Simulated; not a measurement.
```xyz
24
Lattice="4.0050 0.0000 0.0000 -2.0025 3.4684 0.0000 0.0000 0.0000 39.6740" Properties=species:S:1:pos:R:3 pbc="T T T"
Be     0.0000     0.0000    -0.1254
Te     0.0000     0.0000     2.3162
Be     0.0000     2.3123     3.1317
Te     0.0000     2.3123     5.5829
Be     2.0025     1.1561     6.4028
Te     2.0025     1.1561     8.8527
Be     0.0000     0.0000     9.6726
Te     0.0000     0.0000    12.1217
Be     0.0000     2.3123    12.9416
Te     0.0000     2.3123    15.3904
Be     2.0025     1.1561    16.1976
Te     2.0025     1.1561    18.6382
Mg     0.0000     0.0000    19.9837
S      0.0000     0.0000    22.4409
Mg     0.0000     2.3123    23.2813
S      0.0000     2.3123    25.7403
Mg     2.0025     1.1561    26.5873
S      2.0025     1.1561    29.0469
Mg     0.0000     0.0000    29.8932
S      0.0000     0.0000    32.3541
Mg     0.0000     2.3123    33.2013
S      0.0000     2.3123    35.6626
Mg     2.0025     1.1561    36.5091
S      2.0025     1.1561    38.9840
```

Methods: PBE (plane waves to 420 eV, PAW); r2SCAN (plane waves to 500 eV, PAW); HSE06 (plane waves to 420 eV, PAW). Geometries and values that name no level are of the first. No spin–orbit coupling; with elements this heavy it can move edges by tenths of an eV. Its k-point mesh 9×9×1, Fermi–Dirac width 0.01 eV. HSE06 ran on meshes of its own (6×6×2); its edges and gaps are taken over the mesh and over extra points off it, mostly where PBE has its edges.

Problem. This cell holds two materials in layers. Name them, and give its gap and valence band offset.

Solution. A (111) superlattice of 6 double layers of BeTe and 6 of MgS (both in the zinc blende type), in-plane lattice that of BeTe; the cell holds Be6Te6Mg6S6 (MgS held in this type, which need not be the stable form). Offsets are the edge of MgS less that of BeTe. The two interfaces are unlike (Te–Mg bonds at one, S–Be bonds at the other) and the potential slopes in both layers, so each interface has its own offset; those given are means over the two.
- strain of bulk MgS held on this lattice, in plane and along the normal = -0.60 %, then +0.43 %
- PBE gap of the superlattice over the mesh and listed points off it = 0.99 eV
- slope of the mean potential energy in BeTe = +1.6 MV/cm × e
- slope of the mean potential energy in MgS = +1.4 MV/cm × e
- r2SCAN gap of the superlattice over the mesh and listed points off it = 1.47 eV
- valence offset, MgS less BeTe (PBE) = -1.97 eV
- valence offset, MgS less BeTe (HSE06 edges on the PBE line-up) = -2.25 eV
